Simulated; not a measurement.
BP 15R (hcchc) (a stacking that need not occur in nature), space group R3m.

```xyz
30
Lattice="3.2090 0.0000 0.0000 -1.6045 2.7791 0.0000 0.0000 0.0000 39.5360" Properties=species:S:1:pos:R:3 pbc="T T T"
B      0.0000     0.0000    -0.0054
P      0.0000     0.0000     1.9850
B      0.0000     3.7055     2.6470
P      0.0000     3.7055     4.6135
B      0.0000     1.8527     5.2708
P      0.0000     1.8527     7.2385
B      0.0000     0.0000     7.8971
P      0.0000     0.0000     9.8876
B      0.0000     1.8527    10.5496
P      0.0000     1.8527    12.5150
B      0.0000     3.7055    13.1733
P      0.0000     3.7055    15.1637
B      0.0000     1.8527    15.8257
P      0.0000     1.8527    17.7921
B      0.0000     0.0000    18.4495
P      0.0000     0.0000    20.4172
B      0.0000     3.7055    21.0758
P      0.0000     3.7055    23.0663
B      0.0000     0.0000    23.7283
P      0.0000     0.0000    25.6936
B      0.0000     1.8527    26.3520
P      0.0000     1.8527    28.3423
B      0.0000     0.0000    29.0044
P      0.0000     0.0000    30.9708
B      0.0000     3.7055    31.6281
P      0.0000     3.7055    33.5958
B      0.0000     1.8527    34.2544
P      0.0000     1.8527    36.2449
B      0.0000     3.7055    36.9069
P      0.0000     3.7055    38.8723
```

These are PBE (plane waves to 420 eV, PAW) values and carry that method's errors. No spin–orbit coupling; PBE gaps are too small against experiment. Its k-point mesh 9×9×1, Fermi–Dirac width 0.01 eV.

**Question.** List the levels next to the gap at Γ of this cell's own (folded) zone, from the top of the valence band (the table ends after a fixed count of bands, which can cut a degenerate set).

**Answer.** 
| band | E − E_v (eV) |
|---|---|
| v4 | -0.142 |
| v3 | -0.142 |
| v2 | 0.000 |
| v1 | 0.000 |
| c1 | 3.137 |
| c2 | 3.137 |
| c3 | 3.300 |
| c4 | 3.300 |
